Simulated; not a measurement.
Given:

```yaml
crystal:
  lattice:
    - [3.53441, 0.00000, 0.05478]
    - [-1.76721, 3.06089, -0.02739]
    - [0.23314, 0.00000, 15.04125]
  atoms:
    - { symbol: Ga, position: [0.33646, 0.65935, 0.66958] }
    - { symbol: Ga, position: [0.67711, 0.34065, 0.16958] }
    - { symbol: Ga, position: [0.66354, 0.34065, 0.33042] }
    - { symbol: Ga, position: [0.32289, 0.65935, 0.83042] }
    - { symbol: S, position: [0.35306, 0.67401, 0.09700] }
    - { symbol: S, position: [0.67905, 0.32599, 0.59700] }
    - { symbol: S, position: [0.64694, 0.32599, 0.90300] }
    - { symbol: S, position: [0.32095, 0.67401, 0.40300] }
```

No spin polarisation.

Calculations: Kohn–Sham DFT with the PBEsol-D3(BJ) functional, run with PAW and 420 eV plane waves, spin-orbit coupling left out, earlier PAW set. Γ-centred 11×11×3 mesh, Fermi–Dirac width 0.05 eV.

Estimate the pressure (mean of the normal stresses, compression positive).

0.06 GPa.

What gap character does the calculation give?

Indirect, Γ → V₂.

What is the computed valence-band top at Γ (three highest levels, from the VBM)?

0.00, -1.45, -1.47 eV.

What is the computed smallest direct gap?

1.73 eV.

The cells carry an imposed strain or load. Whether these cells are dynamically stable was not tested. The cell was made from GaS in the beta-GaS type structure (space group P6_3/mmc, No. 194; layered, stacked along the Cartesian z axis) by this change: tensor shear ε_xz = +1.55 %.
